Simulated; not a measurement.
A bare Be wire along [0001], 13 atoms a period, relaxed period 3.481 Å, atoms relaxed at each strain.

```json
[
 {"strain": "-0.015", "energy (meV a period)": "+26.3", "axial force (nN)": "-1.58"},
 {"strain": "+0.015", "energy (meV a period)": "+26.3", "axial force (nN)": "+1.62"}
]
```

All values below come from PBE (plane waves to 420 eV, PAW). Mesh 1×1×18. No spin polarisation. Periodic along z alone, with about 11 Å of vacuum beside it. An idealised model, cut from the bulk lattice. Only distortions within the start's symmetry and period were free. Buckling under compression is shut out by symmetry and the short period. Energies are free energies at a Fermi–Dirac width of 0.05 eV, from the unstrained cell.

Largest distance between nuclei across the axis 4.4 Å.

**Question.** Work out the axial stiffness dF/dε in two ways, and what it means for a modulus.

**Answer.** From the forces: (+1.62 − (-1.58))/0.030 = 107 nN. From the energies: (E₊ + E₋)/(ε² c) = 0.0526 eV/(0.015² × 3.481 Å) = 67.2 eV/Å = 108 nN. The two agree to within 1 %. A modulus needs an area, which is a convention at this size: a disc as wide as the nuclei (4.4 Å) gives 704 GPa, one 2.5 Å wider 286 GPa.
